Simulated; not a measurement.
# The (331) surface of diamond, Cl on a one-bond C at depth 0.8 Å, H on the other 5 dangling bonds (bottom of the slab: built like the top, H on every dangling bond, free)

All values below come from PBE (plane waves to 420 eV, PAW).

Model: 56-atom slab, 10.5 Å thick at the start with caps and adatoms (thin: gaps and levels are the slab's own), 5x4x1 mesh, Fermi-Dirac 0.025 eV, dipole correction, 12 atoms held, the rest relaxed; no symmetry held; no spin, no spin-orbit, no U. In PBE it lies 0.53 eV a 1x1 cell over the lowest computed structure of the same composition (Cl on a one-bond C at depth 0.0 Å, H on the other 5 dangling bonds).

```yaml
gap_of_the_slab_on_its_k_mesh: 2.40 eV
highest_filled_level_below_the_top_vacuum_level: 4.68 eV
energy_released_by_relaxation: 0.87 eV
cost: very roughly 7 core-minutes
```
